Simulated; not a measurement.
Consider the surface energy of the Au(111) slab, the mean of its two faces. Reaction: 9 Au (fcc) → cell A.

A: a slab of Au (fcc, Fm-3m) cut along (111), 9 atoms, hexagonal cell of 2.94 Å (7.5 Å²), symmetry P-3m1, 19.2 Å thick under 16 Å of vacuum, in-plane vectors held at the crystal's; planes from bottom to top: Au × 9; all atoms within 0.5 Å of the crystal's sites, so no reconstruction; spin state with PBE: run without spin.

Method: PAW, neutral cells at 0 K with nuclei at rest, on structures from PBE. The program runs with its default PAW set. Other levels take these structures. The lattices are those relaxed with PBE, so at other levels the solids can be strained, which adds to the spread. A dispersion term (D3(BJ), or D4 for r2SCAN) was computed beside these levels and is taken off wherever the name lacks it. Spin-orbit coupling is left out.

Measured surface energy, not of this face alone: 1.50 J/m² (liquid surface tension extrapolated to 0 K by a phenomenological method; average over faces; as tabulated in Patra and co-workers, 2017, arXiv:1702.08515). It is no value for one ideal face, so it sets the scale and ranks no level.

Question: What do the levels (PBE, LDA, PBEsol, RPBE, r2SCAN) give beside the measured value?

Answer: 
| Level | computed (J/m²) | computed less measured |
|---|---|---|
| PBE | 0.74 | -0.76 |
| LDA | 1.24 | -0.26 |
| PBEsol | 1.07 | -0.43 |
| RPBE | 0.52 | -0.98 |
| r2SCAN | 0.93 | -0.57 |

The levels span 0.72 J/m², from RPBE (0.52) to LDA (1.24).
